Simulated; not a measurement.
Starting structure for a constructed model of the (110) surface of bcc W, a cell of two sites (a+b, b-a) surface alloy, Sb on one W site of the top plane (bottom of the slab: a bare face, its two planes held).

```
CELL_PARAMETERS angstrom
      1.83845     2.59996     0.00000
     -3.67690     2.59996     0.00000
      0.00000     0.00000    27.50000
ATOMIC_POSITIONS crystal
  W  0.50000 0.00000 0.29656
  W  0.00000 0.50000 0.29656
  W  0.00000 0.00000 0.37844
  W  0.50000 0.50000 0.37844
  W  0.50000 0.00000 0.46032
  W  0.00000 0.50000 0.46032
  W  0.00000 0.00000 0.54219
  W  0.50000 0.50000 0.54219
  W  0.50000 0.00000 0.62407
  W  0.00000 0.50000 0.62407
  Sb 0.00000 0.00000 0.70344
  W  0.50000 0.50000 0.70344
```

All values below come from PBE (plane waves to 420 eV, PAW).

Slab: 12 atoms, 11.2 Å thick at the start with caps and adatoms (thin: gaps and levels are the slab's own); k 12x8x1, smearing 0.1 eV, dipole-corrected; 4 atoms held, the rest relaxed; held to the start's symmetry, so lower structures may exist; no spin, no spin-orbit, no U. Held atoms (counted from 1): 1, 2, 3, 4.

Task: Which atoms move most when this structure relaxes, how far, and what energy is gained?

Result: the energy falls by 0.47 eV. It is one candidate, not shown to be the stable structure of the face. Moves over a fifth of the largest (Å, atoms counted from 1):

| atom | Δx | Δy | Δz |
|---|---|---|---|
| Sb11 | 0.00 | 0.00 | 0.46 |
| W12 | 0.00 | 0.00 | -0.10 |

Path of the relaxation:

```csv
step,E − E_final (eV),largest force component (eV/Å)
1,0.474,2.637
2,0.116,0.726
3,0.078,0.852
4,0.011,0.323
5,0.001,0.064
6,0.000,0.060
7,0.000,0.013
```
